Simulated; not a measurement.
The starting structures come from a database of crystals and need not be the phases stable at ambient conditions.

 Where the default PAW files enter, the runs use the earlier of the program's two default sets.

Crystal: Li$_{2}$O$_{2}$ (P6_3/mmc, not sure to be the ambient phase, 8 atoms a cell, 7.9 Å³ an atom); both levels run on this one cell.

Complex bands along the normal of (001) by the program (plane waves, PAW, no spin-orbit coupling). r2SCAN gives a gap of 2.77 eV and a slowest mid-gap decay of 0.331 1/Å.

Problem. What does PBE give on the same cell, and what does that do to the current through 2 nm?

Solution. Gap 2.18 eV, κ = 0.306 1/Å. The mid-gap transmission through 2 nm changes by exp(2 × 20 × (0.331 − 0.306)) = a factor of 2.7 against r2SCAN.

The program is an electronic-structure code.
